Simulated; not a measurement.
Seebeck coefficient (μV/K, mean over directions) of p-type Ca$_{3}$PN (Pm-3m) against carrier density, PBEsol, rigid bands. Computed gap 0.70 eV; densities at which minority carriers matter at this gap, or further valleys turn the trend, are left out. Conductivity mass 0.38 mₑ (harmonic mean over directions), N_v = 1.6e19 cm⁻³ at 300 K.

```csv
hole density,300 K,500 K
1e17 cm⁻³,?,716
1e18 cm⁻³,446,518
3e18 cm⁻³,352,423
1e19 cm⁻³,?,322
3e19 cm⁻³,169,233
1e20 cm⁻³,96,146
3e20 cm⁻³,53,87
1e21 cm⁻³,29,48
```

**Question.** Complete the blanks.

**Answer.** 
- 1e17 cm⁻³, 300 K: 643
- 1e19 cm⁻³, 300 K: 253

Rigid bands with a gap fixed in temperature, one relaxation time for all states, no polarons or phonon drag, and whether or not such doping can be reached. Spin-orbit coupling is left out; where it splits the top of the valence band, N_v and the p-type Seebeck coefficient come out somewhat high without it.

Formula and space group known from diffraction (Crystallography Open Database), not checked to be the room-temperature form: Ca3PN (Pm-3m).
